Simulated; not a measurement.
cubic perovskite CsPbBr3, (001) cell, strained to CsSnBr3 -2.0% (CsPbBr3 held in this type, which need not be the stable form; untilted and non-polar, as the cell's symmetry holds it, where a distortion can lie lower; held in plane at the lattice of CsSnBr3 strained by -2 %): strain -3.80 and -3.80 % in plane, +1.27 % along the normal after relaxing.

```yaml
crystal:
  lattice:
    - [5.77220, 0.00000, 0.00000]
    - [0.00000, 5.77220, 0.00000]
    - [0.00000, 0.00000, 6.07640]
  atoms:
    - { symbol: Cs, position: [0.00000, 0.00000, 0.00000] }
    - { symbol: Br, position: [0.50000, 0.50000, 0.00000] }
    - { symbol: Pb, position: [0.50000, 0.50000, 0.50000] }
    - { symbol: Br, position: [0.50000, 0.00000, 0.50000] }
    - { symbol: Br, position: [0.00000, 0.50000, 0.50000] }
```

Levels used, each named beside its values: PBE (plane waves to 420 eV, PAW); r2SCAN (plane waves to 500 eV, PAW); PBE with spin-orbit coupling (plane waves to 420 eV, PAW); HSE06 (plane waves to 420 eV, PAW); HSE06 with spin-orbit coupling (plane waves to 420 eV, PAW). Geometries and values that name no level are of the first. Values not marked SOC have no spin–orbit coupling. Its k-point mesh 6×6×5, Fermi–Dirac width 0.01 eV. HSE06 ran on meshes of its own (4×4×3, 3×3×3); its edges and gaps are taken over the mesh and over extra points off it, mostly where PBE has its edges.

All levels ran on one geometry.

| level | mesh | gap (eV) | valence edge over the mean potential (eV) | conduction edge (eV) |
|---|---|---|---|---|
| PBE | 6×6×5 | 1.27 | 1.40 | 2.67 |
| r2SCAN | 6×6×5 | 1.62 | 1.18 | 2.79 |
| HSE06 | 4×4×3 | 1.83 | 1.02 | 2.85 |
| PBE+SOC | 6×6×5 | 0.27 | 1.46 | 1.72 |
| HSE06+SOC | 3×3×3 | 0.72 | 1.13 | 1.85 |
